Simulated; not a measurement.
The slab is monolayer MoS2, 4x4 cell, one far atom fixed; cell 12.7 x 12.7 Å at 60°; in-plane lattice constant set by hand. Level of theory: PBE-D3(BJ) (plane waves to 420 eV, PAW). Sampling: 1x1x1 k points. The slab states were run without spin polarisation. No Hubbard U. Cell and mesh are as stated and are not converged limits. Energies are static: no zero-point or thermal part. Each state was relaxed from one prepared geometry.

One CH4 a cell is brought to monolayer MoS2. Relaxed result near the molecule:

```
atom   x (Å)  y (Å)  z (Å)
-----  -----  -----  -----
S(9)   6.338  9.135  4.123
C(a0)  6.111  6.801  7.429
H(a1)  6.406  7.678  6.844
H(a2)  6.483  5.895  6.937
H(a3)  5.018  6.757  7.492
H(a4)  6.536  6.872  8.436
```

Task: What is the adsorption energy against the free CH4 and the slab before, and how much of it is dispersion?

Result: -0.15 eV (negative: bound); the D3 term gives -0.17 eV of it. Its closest contacts to the rest of the cell: H(a1)...S(9) 3.09 Å, H(a2)...S(18) 3.20 Å, H(a2)...S(6) 3.34 Å.
